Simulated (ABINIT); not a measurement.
## ABINIT run on Li3Mg (P6_3/mmc, 8 atoms in the cell): self-consistent single point

Computed with LDA (PW92), norm-conserving pseudopotentials (PseudoDojo nc-sr-04 LDA standard) (plane waves; ABINIT 10.0.3).

This input was run:

```
# Li3Mg, PseudoDojo nc-sr-04 LDA standard
pp_dirpath "./"
pseudos "Li.upf, Mg.upf"
acell 3*1.0
rprim
        11.5102461341    0.0000000237    0.0000000000
        -5.7551230875    9.9681655441    0.0000000000
         0.0000000000    0.0000000000    9.4704380626
natom 8
ntypat 2
znucl 3 12
typat 1 1 1 1 1 1 2 2
xcart
         2.8793456183    1.6623909757    2.3676095157
         2.8757774283    8.3057745921    7.1028285470
        -0.0000000068    3.3247819395    7.1028285470
         5.7551230534    6.6433836282    2.3676095157
         8.6309005090    1.6623909875    2.3676095157
        -2.8757774624    8.3057745803    7.1028285470
        -0.0000000137    6.6454437040    2.3676095157
         5.7551230602    3.3227218638    7.1028285470
ecut 84 Ry
occopt 3
tsmear 0.05 eV
nband 25
kptopt 1
ngkpt 4 4 5
nshiftk 1
shiftk 0 0 0
nstep 60
toldfe 1.0e-09
prtwf 0
prtden 0
```

The program printed (abridged):

```
 Symmetries : space group P6_3/m m c (#194); Bravais hP (primitive hexag.)

 -outvars: echo values of preprocessed input variables --------
            acell      1.0000000000E+00  1.0000000000E+00  1.0000000000E+00 Bohr
             ecut      4.20000000E+01 Hartree
              ixc       -1012
         kptrlatt        4    0    0      0    4    0      0    0    5
          kptrlen      4.60409845E+01
            natom           8
            nband          25
            ngfft          72      72      60
             nkpt          12
            nstep          60
             nsym          24
           ntypat           2
           occopt           3
            rprim      1.1510246134E+01  2.3700000000E-08  0.0000000000E+00
                      -5.7551230875E+00  9.9681655441E+00  0.0000000000E+00
                       0.0000000000E+00  0.0000000000E+00  9.4704380626E+00
          spgroup         194
           toldfe      1.00000000E-09 Hartree
           tsmear      1.83746627E-03 Hartree
            typat      1  1  1  1  1  1  2  2
             xred      3.3354000000E-01  1.6677000000E-01  2.5000000001E-01
                       6.6645999999E-01  8.3323000000E-01  7.5000000001E-01
                       1.6677000000E-01  3.3354000000E-01  7.5000000001E-01
                       8.3322999999E-01  6.6646000000E-01  2.5000000001E-01
                       8.3322999999E-01  1.6677000000E-01  2.5000000001E-01
                       1.6677000000E-01  8.3323000000E-01  7.5000000001E-01
                       3.3333333333E-01  6.6666666667E-01  2.5000000001E-01
                       6.6666666666E-01  3.3333333333E-01  7.5000000001E-01
            znucl        3.00000   12.00000

== DATASET  1 ==================================================================

 Real(R)+Recip(G) space primitive vectors, cartesian coordinates (Bohr,Bohr^-1):
 R(1)= 11.5102461  0.0000000  0.0000000  G(1)=  0.0868791  0.0501597  0.0000000
 R(2)= -5.7551231  9.9681655  0.0000000  G(2)= -0.0000000  0.1003194  0.0000000
 R(3)=  0.0000000  0.0000000  9.4704381  G(3)=  0.0000000  0.0000000  0.1055917
 Unit cell volume ucvol=  1.0866006E+03 bohr^3
 Angles (23,13,12)=  9.00000000E+01  9.00000000E+01  1.20000000E+02 degrees

 getcut: wavevector=  0.0000  0.0000  0.0000  ngfft=  72  72  60
         ecut(hartree)=     42.000   => boxcut(ratio)=   2.14416

12 -1012 1 -1 1944                            pspcod,pspxc,lmax,lloc,mmax
     nproj     2     2

12 -1012 1 -1 1510                            pspcod,pspxc,lmax,lloc,mmax
     nproj     2     2

   1.29785360E+03                                ecore*ucvol(ha*bohr**3)

_setup2: Arith. and geom. avg. npw (full set) are   14128.063   14128.054

--- !BeginCycle
solver: {iscf: 7, nstep: 60, nline: 4, wfoptalg: 0, }
tolerances: {toldfe: 1.00E-09, }
...

     iter   Etot(hartree)      deltaE(h)  residm     vres2
 ETOT  1  -161.08900052846    -1.611E+02 3.305E-01 1.924E+02
 ETOT  2  -161.26904200014    -1.800E-01 1.297E-03 5.363E+00
 ETOT  3  -161.26943219837    -3.902E-04 8.892E-05 1.142E-01
 ETOT  4  -161.26944385483    -1.166E-05 1.163E-04 7.881E-03
 ETOT  5  -161.26944481124    -9.564E-07 3.938E-05 6.006E-04
 ETOT  6  -161.26944488478    -7.354E-08 4.620E-05 8.579E-06
 ETOT  7  -161.26944488606    -1.279E-09 2.074E-05 6.268E-08
 ETOT  8  -161.26944488607    -1.660E-11 2.103E-05 1.459E-09
 ETOT  9  -161.26944488605     2.123E-11 8.704E-06 2.162E-11

 At SCF step    9, etot is converged :
  for the second time, diff in etot=  2.123E-11 < toldfe=  1.000E-09

 Cartesian components of stress tensor (hartree/bohr^3)
  sigma(1 1)=  3.95436491E-05  sigma(3 2)=  0.00000000E+00
  sigma(2 2)=  3.95436491E-05  sigma(3 1)=  0.00000000E+00
  sigma(3 3)=  3.90276453E-05  sigma(2 1)= -8.54530295E-15

 ----iterations are completed or convergence reached----

 reduced coordinates (array xred) for    8 atoms
       0.333539999997      0.166770000001      0.250000000005
       0.666459999994      0.833229999999      0.750000000005
       0.166769999996      0.333540000001      0.750000000005
       0.833229999995      0.666459999999      0.250000000005
       0.833229999995      0.166770000001      0.250000000005
       0.166769999996      0.833229999999      0.750000000005
       0.333333333329      0.666666666667      0.250000000005
       0.666666666662      0.333333333333      0.750000000005
 cartesian forces (eV/Angstrom) at end:
    1     -0.00046579323122    -0.00026892584870    -0.00000000000000
    2      0.00046579323122     0.00026892584870    -0.00000000000000
    3      0.00000000000111    -0.00053785169550    -0.00000000000000
    4     -0.00000000000111     0.00053785169550    -0.00000000000000
    5      0.00046579323232    -0.00026892584679    -0.00000000000000
    6     -0.00046579323232     0.00026892584679    -0.00000000000000
    7     -0.00000000000000    -0.00000000000000    -0.00000000000000
    8     -0.00000000000000    -0.00000000000000    -0.00000000000000
 frms,max,avg= 2.6892585E-04 5.3785170E-04   0.000E+00  0.000E+00  0.000E+00 e/A
 length scales=  1.000000000000  1.000000000000  1.000000000000 bohr
              =  0.529177208590  0.529177208590  0.529177208590 angstroms
 Fermi (or HOMO) energy (hartree) =   0.04508   Average Vxc (hartree)=  -0.28445
 Eigenvalues (hartree) for nkpt=  12  k points:
 kpt#   1, nband= 25, wtk=  0.01250, kpt=  0.0000  0.0000  0.0000 (reduced coord)
  -2.71784   -2.71784   -1.62165   -1.62114   -1.62112   -1.62112   -1.62088   -1.62088
  -1.52108   -1.52108   -1.52107   -1.52107   -1.52095   -1.52094   -0.12437    0.01989
   0.02518    0.02518    0.03064    0.03616    0.07221    0.07221    0.11811    0.20243
   0.20634
      occupation numbers for kpt#   1
   2.00000    2.00000    2.00000    2.00000    2.00000    2.00000    2.00000    2.00000
   2.00000    2.00000    2.00000    2.00000    2.00000    2.00000    2.00000    2.00000
   1.99996    1.99996    1.99922    1.98454    0.00000    0.00000    0.00000    0.00000
   0.00000
 prteigrs : prtvol=0 or 1, do not print more k-points.

--- !EnergyTerms
comment             : Components of total free energy in Hartree
kinetic             :  9.83198737281326E+01
hartree             :  6.07937045418714E+01
xc                  : -2.47879413118195E+01
Ewald energy        : -6.06715013287128E+01
psp_core            :  1.19441647062629E+00
local_psp           : -1.72792132479029E+02
non_local_psp       : -6.33249294838617E+01
internal            : -1.61268509862793E+02
'-kT*entropy'       : -9.35023258636737E-04
total_energy        : -1.61269444886052E+02
total_energy_eV     : -4.38836476968347E+03
band_energy         : -4.87729902050783E+01
...

-Cartesian components of stress tensor (GPa)         [Pressure= -1.1584E+00 GPa]
- sigma(1 1)=  1.16341413E+00  sigma(3 2)=  0.00000000E+00
- sigma(2 2)=  1.16341413E+00  sigma(3 1)=  0.00000000E+00
- sigma(3 3)=  1.14823278E+00  sigma(2 1)= -2.51411450E-10

 Calculation completed.
```

The run converged in 9 iterations.

The starting cell comes from a database of computed structures (which also holds hypothetical and non-ambient phases and stackings), without a prior relaxation at this level.

Cost on one core of a shared machine: roughly 80 s.
